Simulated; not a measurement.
**Generalised stacking-fault line: MgO (rock salt), {110} plane, cut in the gap of 1.50 Å between MgO and MgO layers, slip along 1/2<110>**

Calculation: PBE (plane waves to 420 eV, PAW).

One fault in a tilted periodic cell of 10 layers (15.039 Å high, held); atoms relax along the normal alone, which with the held height raises the peaks somewhat. Slip vector 3.008 Å long. k-points: Γ-centred 6×9×2 mesh; occupations: Fermi-Dirac, 0.050 eV; spin polarisation not allowed. No spin-orbit coupling.

```
fraction of slip | γ (mJ/m²)
    0.000 |  0
    0.083 | ##### 170
    0.167 | ############## 473
    0.250 | ##################### 725
    0.333 | ########################## 894
    0.417 | ############################# 991
    0.500 | ############################## 1022
    0.583 | ############################# 991
    0.667 | ########################## 894
    0.750 | ##################### 725
    0.833 | ############## 473
    0.917 | ##### 170
```

- highest fault energy on the line: 1020 mJ/m² at 0.50 of the slip
- inner minima (faults that can rest on this line): none on the points computed
- steepest rise (ideal shear stress of rigid slip, from neighbouring points): 12 GPa
- pressure of the held cell at the peak: 4.70 GPa
